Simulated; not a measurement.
PBE against PBEsol: C, biaxial strain −1.20 %, plane normal [001], relaxed out of plane

Base system: C in the diamond structure (space group Fd-3m, No. 227; a = 3.572 Å). Axes: x, y, z lie along the cube axes.

(Cell as relaxed with PBE.)

Levels (PAW, earlier PAW set): PBE (420 eV, no SOC); PBEsol (420 eV, spin-orbit coupling left out).

Each level relaxes its own structure.

| base | PBE | PBEsol |
|---|---|---|
| volume per atom | 5.70 Å³ | 5.61 Å³ |
| lattice parameter a | 3.572 Å | 3.554 Å |
| band gap | 4.13 eV | 4.04 eV |

It is then changed as follows: biaxial strain −1.20 %, plane normal [001], relaxed out of plane (Cartesian); in-plane vectors clamped, the third vector and the atoms free.

```csv
quantity,PBE,PBEsol
shortest interatomic distance,1.536 Å,[?]
out-of-plane strain,+0.29 %,[?]
"pressure (mean of the normal stresses, compression positive)",9.58 GPa,[?]
```

Given the PBE results, estimate those of PBEsol.


- shortest interatomic distance, PBEsol: 1.528 Å
- out-of-plane strain, PBEsol: +0.32 %
- pressure (mean of the normal stresses, compression positive), PBEsol: 9.82 GPa

PBE's shortest interatomic distance lies 0.008 Å above PBEsol's (0.5 %); PBE's pressure lies 0.231 GPa below PBEsol's. Neither level is exact; PBEsol is the comparison here, not a measurement.

Stability against distortions was not tested.
